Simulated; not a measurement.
Consider the energy of one form of GaN over another. The value is E(A) − E(B), in meV per atom.

A: GaN (Pm-3n), 12 atoms in the cell; this is a structure built by hand that this text hasn't matched to a measured one, k-point mesh 6×6×6 on the run's own vectors.
```
GaN
1.0
    5.57211     0.00000     0.00000
    0.00000     5.57211     0.00000
    0.00000     0.00000     5.57211
Ga N
6 6
Cartesian
  1.39303   0.00000   2.78605
  4.17908   0.00000   2.78605
  2.78605   1.39303   0.00000
  2.78605   4.17908   0.00000
  0.00000   2.78605   1.39303
  0.00000   2.78605   4.17908
  1.39303   2.78605   0.00000
  4.17908   2.78605   0.00000
  0.00000   1.39303   2.78605
  0.00000   4.17908   2.78605
  2.78605   0.00000   1.39303
  2.78605   0.00000   4.17908
```

B: GaN (wurtzite, P6₃mc), 4 atoms in the cell, k-point mesh 12×12×8 on the run's own vectors.
```xyz
4
Lattice="3.2186 0.0000 0.0000 -1.6093 2.7874 0.0000 0.0000 0.0000 5.2435" Properties=species:S:1:pos:R:3 pbc="T T T"
Ga     1.6093     0.9291     2.6171
Ga     0.0000     1.8583     5.2389
N      1.6093     0.9291     4.5927
N      0.0000     1.8583     1.9709
```

Computed with an electronic-structure code (plane waves, PAW), its PAW set soft_1, cutoff 420 eV, 500 eV for r2SCAN. The structures are at rest with PBE; other levels are single points on them. HSE06 runs on coarser k-point meshes, mended by the PBE difference between the two meshes. Neutral cells; Fermi-Dirac smearing of at most 0.05 eV in the solids, energies taken to zero width. The lattices are those relaxed with PBE, so at other levels the solids can be strained, which adds to the spread. A dispersion term (D3(BJ), or D4 for r2SCAN) was computed beside these levels and is taken off wherever the name lacks it. Nuclei at rest; no vibrational terms. No structure search was made; lower ones may exist. No phonons were computed, so the higher form may be unstable once its symmetry is let go.

What value does HSE06 give?

147 meV/atom for A less B, so GaN (wurtzite, P6₃mc) (B) lies lower.

How does the value move with the functional?


| Method | value (meV/atom) | less HSE06 |
|---|---|---|
| r2SCAN | 172 | 25 |

The levels span 25 meV/atom, from HSE06 (147) to r2SCAN (172).

The program is a first-principles code.
